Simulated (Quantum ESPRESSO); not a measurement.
Quantum ESPRESSO run on the (111) slab of Li2O (cut from a parent of space group no. 225; 6 atoms in the cell): self-consistent single point.

Method: LDA (PW92), PseudoDojo standard norm-conserving (LDA) pseudopotentials (plane waves; Quantum ESPRESSO).

The change in words: vacuum of 7 angstrom (first run: 14 Å). Reference geometry:
```yaml
crystal:
  lattice:
    - [3.25050, 0.00000, 0.00000]
    - [-1.62525, 2.81501, 0.00000]
    - [0.00000, 0.00000, 17.98101]
  atoms:
    - { symbol: Li, position: [0.66667, 0.33333, 0.38930] }
    - { symbol: Li, position: [0.00000, 0.00000, 0.46310] }
    - { symbol: Li, position: [0.33333, 0.66667, 0.53690] }
    - { symbol: Li, position: [0.66667, 0.33333, 0.61070] }
    - { symbol: O, position: [0.33333, 0.66667, 0.42620] }
    - { symbol: O, position: [0.00000, 0.00000, 0.57380] }
```

Reference input (self-consistent single point, DFT, LDA (PW92), plane waves, PseudoDojo standard norm-conserving (LDA) pseudopotentials): ecutwfc = 85 Ry; occupations = smearing; smearing = fd; degauss = 0.00147 Ry; mixing_mode = local-TF; potentials = {Li: Li.upf, O: O.upf}; K_POINTS = automatic 4 4 1 0 0 0; conv_thr = 1e-10 Ry; mixing_beta = 0.2. This run's input differs from it in these lines:

```diff
@@ -11,3 +11,3 @@
     celldm(1) = 6.1425531959,
-    celldm(3) = 5.531770066853,
+    celldm(3) = 3.378249134172,
     nat = 6,
@@ -28,8 +28,8 @@
 ATOMIC_POSITIONS bohr
-Li    3.0712765979    1.7732023706   13.2280994079
-Li    0.0000000000    0.0000000000   15.7357297911
-Li    6.1425531959    3.5464047412   18.2434621119
-Li    3.0712765979    1.7732023706   20.7510924952
-O     6.1425531959    3.5464047412   14.4819315891
-O     6.1425531959    0.0000000000   19.4972603140
+Li    3.0712765979    1.7732023706    6.6140316419
+Li    0.0000000000    0.0000000000    9.1216745511
+Li    6.1425531959    3.5464047412   11.6294004646
+Li    3.0712765979    1.7732023706   14.1370433737
+O     6.1425531959    3.5464047412    7.8678738475
+O     0.0000000000    0.0000000000   12.8832011681
 K_POINTS automatic
```

The program printed (abridged):

```
     Self-consistent Calculation

     iteration #  1     ecut=    85.00 Ry     beta= 0.20

     total energy              =    -123.77274996 Ry
     estimated scf accuracy    <       1.40189062 Ry

     iteration #  2     ecut=    85.00 Ry     beta= 0.20

     total energy              =    -123.49050196 Ry
     estimated scf accuracy    <       0.92367185 Ry

     iteration #  3     ecut=    85.00 Ry     beta= 0.20

     total energy              =    -123.49565850 Ry
     estimated scf accuracy    <       0.30417236 Ry

   [... 15 blocks of this kind left out ...]

     iteration # 19     ecut=    85.00 Ry     beta= 0.20

     total energy              =    -123.43806260 Ry
     estimated scf accuracy    <          9.8E-10 Ry

     iteration # 20     ecut=    85.00 Ry     beta= 0.20
     End of self-consistent calculation

     the Fermi energy is     0.1612 ev

!    total energy              =    -123.43806260 Ry
     estimated scf accuracy    <          8.3E-11 Ry
     smearing contrib. (-TS)   =       0.00000000 Ry
     internal energy E=F+TS    =    -123.43806260 Ry

     convergence has been achieved in  20 iterations

     Forces acting on atoms (cartesian axes, Ry/au):

     atom    1 type  1   force =    -0.00000000   -0.00000000    0.01388511
     atom    2 type  1   force =     0.00000000    0.00000000   -0.00018949
     atom    3 type  1   force =     0.00000000   -0.00000000    0.00018949
     atom    4 type  1   force =    -0.00000000   -0.00000000   -0.01388511
     atom    5 type  2   force =    -0.00000000   -0.00000000   -0.00248142
     atom    6 type  2   force =     0.00000000    0.00000000    0.00248142

     Total force =     0.019949     Total SCF correction =     0.000017

          total   stress  (Ry/bohr**3)                   (kbar)     P=      -46.14
  -0.00040379   0.00000000   0.00000000          -59.40        0.00        0.00
   0.00000000  -0.00040379  -0.00000000            0.00      -59.40       -0.00
   0.00000000  -0.00000000  -0.00013340            0.00       -0.00      -19.62

   JOB DONE.
```

The run converged in 20 iterations. Against the reference run the free energy stays essentially unchanged (within 1 meV/atom), the largest force hardly changes (0.352 to 0.357 eV/Å) and the gap on the mesh goes from 2.775 to 2.473 eV.

The starting cell has typed, rounded lattice constants, without a prior relaxation at this level. The slab is cut from that crystal, and its faces are unrelaxed. Its lattice was rescaled by up to half a per cent. Spin polarisation is off, though cut faces can carry moments; a gap of a slab can lie between surface states.

Cost on one core of a shared machine: roughly 40 s.
